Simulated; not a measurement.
Si2N2O (Cmc2₁, No. 36)

The numbers are results of PBE-D4 (PAW), not measurements.

Run with plane-wave cutoff 500 eV, scalar-relativistic PAW data made under PBE.

Cell: relaxed at this level.

```
Quantity                Result
---------------  -------------
volume per atom  11.87 Å³/atom
```

It cost about 2.9 core-minutes (a rough figure) of CPU time.

The program is a first-principles code.
